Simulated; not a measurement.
# H on the 1x1 (110) surface of bcc W, one in a 2x2 cell, started at the site 'hollow W-W-W'

Method: PBE (plane waves to 420 eV, PAW).

Slab: 17 atoms, 6.6 Å thick at the start under the adsorbate (thin: gaps and levels are the slab's own); k 6x6x1, smearing 0.1 eV, dipole-corrected; 8 atoms held, the rest relaxed; start symmetry kept, larger cells not searched; no spin, no spin-orbit, no U, no dispersion correction. At the end it is bonded to 3 W. In PBE it is, or lies within 0.03 eV of, the lowest of the starts that converged.

- adsorption energy against ½ H2(g): -0.80 eV
- work function of the top face: 4.74 eV
- change of the work function: -0.079 eV
- change of the step from the bottom to the top vacuum level, against the clean slab: -0.076 eV
- energy released by relaxation: 0.038 eV
- height of the binding atom over the mean of the host atoms within 0.3 Å of the top one: 1.068 Å
- nearest host atoms of the binding atom: W at 1.92 Å, W at 2.04 Å, W at 2.04 Å
- largest move of a host atom: 0.04 Å
- cost: around 9 core-minutes (rough)

A negative adsorption energy means that the adsorbate is more stable on the surface than in its reference.
